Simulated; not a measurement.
Take SrTe in the rock salt structure (space group Fm-3m, No. 225; a = 6.719 Å) as the base. Axes: x, y, z lie along the cube axes.

All numbers come from plane-wave PAW DFT at the PBE level (unnamed code 420 eV), no spin-orbit coupling.

Before the change:

```
Quantity               Value
-------------------  -------
Band gap             1.78 eV
Smallest direct gap  2.50 eV
```

Now apply this change: the cell is stretched by 0.50 % along z with no lateral relaxation, atoms relaxed at fixed cell.

Task: How does this affect the band gap?

Result: The band gap increases by 0.01 eV (1.78 eV → 1.79 eV).

Task: Estimate the effect on the stress.

Result: The stress (xx, yy, zz, yz, xz, xy; compression positive) comes out as (-0.06, -0.06, -0.37, 0.00, 0.00, 0.00) GPa.

Task: Predict the new smallest direct gap.

Result: The smallest direct gap stays 2.50 eV.

Spin-orbit coupling, missing from the scalar runs, can matter with Te. The cells carry an imposed strain or load. No phonon test of stability was made.
